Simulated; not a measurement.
# TaC, response to strain and stress

Consider TaC in the rock salt structure (space group Fm-3m, No. 225; a = 4.476 Å; relaxed with 0.1 eV smearing). Axes: x, y, z lie along the cube axes.

Atoms relax in every strained cell; under biaxial strain the out-of-plane vector relaxes, under stress the whole cell.

Levels (PAW): PBE (420 eV, spin-orbit coupling left out); r2SCAN (500 eV, spin-orbit coupling left out).

The base cell above is that of PBE; each level relaxes its own structures.

Notes on the quantities. energy relative to the base: free energy F.

```json
[
 {"case": "biaxial strain −3.51 %, plane normal [001]", "energy relative to the base, PBE": "+79 meV/atom", "energy relative to the base, r2SCAN": "+81 meV/atom"},
 {"case": "biaxial strain −0.66 %, plane normal [001]", "energy relative to the base, PBE": "+2.5 meV/atom", "energy relative to the base, r2SCAN": "…"},
 {"case": "biaxial strain −4.02 %, plane normal [110]", "energy relative to the base, PBE": "+83 meV/atom", "energy relative to the base, r2SCAN": "…"},
 {"case": "biaxial strain +1.73 %, plane normal [111]", "energy relative to the base, PBE": "+12 meV/atom", "energy relative to the base, r2SCAN": "+13 meV/atom"},
 {"case": "biaxial strain +4.61 %, plane normal [111]", "energy relative to the base, PBE": "+84 meV/atom", "energy relative to the base, r2SCAN": "…"},
 {"case": "isotropic strain +1.74 %", "energy relative to the base, PBE": "+29 meV/atom", "energy relative to the base, r2SCAN": "…"},
 {"case": "isotropic strain +5.07 %", "energy relative to the base, PBE": "+0.223 eV/atom", "energy relative to the base, r2SCAN": "+0.232 eV/atom"},
 {"case": "uniaxial strain ε_zz = −4.29 %", "energy relative to the base, PBE": "+55 meV/atom", "energy relative to the base, r2SCAN": "+56 meV/atom"},
 {"case": "8 GPa uniaxial compression along x", "energy relative to the base, PBE": "+3.0 meV/atom", "energy relative to the base, r2SCAN": "…"},
 {"case": "tensor shear ε_xy = −0.62 %", "energy relative to the base, PBE": "+1.0 meV/atom", "energy relative to the base, r2SCAN": "+1.0 meV/atom"},
 {"case": "5 GPa uniaxial tension along z", "energy relative to the base, PBE": "+1.3 meV/atom", "energy relative to the base, r2SCAN": "…"},
 {"case": "tensor shear ε_xy = −2.13 %", "energy relative to the base, PBE": "+11 meV/atom", "energy relative to the base, r2SCAN": "+12 meV/atom"}
]
```

**Question.** Complete the table.

**Answer.** 
- biaxial strain −0.66 %, plane normal [001], energy relative to the base, r2SCAN: +2.6 meV/atom
- biaxial strain −4.02 %, plane normal [110], energy relative to the base, r2SCAN: +87 meV/atom
- biaxial strain +4.61 %, plane normal [111], energy relative to the base, r2SCAN: +88 meV/atom
- isotropic strain +1.74 %, energy relative to the base, r2SCAN: +30 meV/atom
- 8 GPa uniaxial compression along x, energy relative to the base, r2SCAN: +2.9 meV/atom
- 5 GPa uniaxial tension along z, energy relative to the base, r2SCAN: +1.3 meV/atom

The two levels differ by at most 8.7 meV/atom. They put the cases in the same order.

Relaxations keep the symmetry that start and load share; stability was not tested. So far from ambient conditions the real material may have changed phase.
